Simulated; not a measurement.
Migration barriers of interstitials in covalent semiconductors: PBE bands (plane waves to 420 eV, PAW, climbing-image NEB) beside r2SCAN single points (500 eV) at the PBE geometries. Forward barriers of single hops from the lowest site run, static nuclei, no finite-size correction. The rows are a random draw from the bands that converged and passed our checks of state and shape. Saddle orders were checked for a part of the study's bands only and are not shown. Charge states are imposed.

```tsv
Defect	Route	Hop (Å), direction in the unit cell	End over start, densest mesh run (eV)	Cell and PBE mesh	r2SCAN k-points	PBE (eV)
interstitial Cu in zinc-blende AlP, charge +1	Cu moves farthest	3.89 along (-0.50, -0.50, 0.00)	0.00	64 sites, 2×2×2 shifted	same mesh	0.60
interstitial Pd in silicon, charge 0	Pd moves farthest	2.36 along (0.25, -0.25, -0.25)	0.00	64 sites, 2×2×2 shifted	same mesh	0.19
interstitial Be in zinc-blende AlP, charge +2	Be moves farthest	3.88 along (0.00, -0.50, -0.50)	0.00	64 sites, 2×2×2 shifted	same mesh	1.09
interstitial Li in zinc-blende AlP, charge +1	Li moves farthest	2.39 along (0.25, 0.25, -0.25)	0.39	64 sites, 2×2×2 shifted	same mesh	0.75
interstitial Zn in silicon, charge +2	Zn moves farthest	2.36 along (0.25, -0.25, -0.25)	0.00	64 sites, 2×2×2 shifted	same mesh	0.36
interstitial In in silicon, charge +1	Si moves farthest	1.41 along (0.15, 0.15, 0.15)	0.00	64 sites, 2×2×2 shifted	same mesh	0.42
```

### Question
What does r2SCAN give for each row, and how does it differ from PBE over these rows?

### Answer
In the order of the rows: 0.66, 0.11, 1.22, 0.81, 0.32, 0.59 eV. Against PBE it lies higher in 4 of 6 rows and lower in 2 (differences over 0.03 eV). The mean difference is +0.05 eV (median +0.06) and the mean size 0.09 eV; the largest, +0.17 eV, is in row 6.
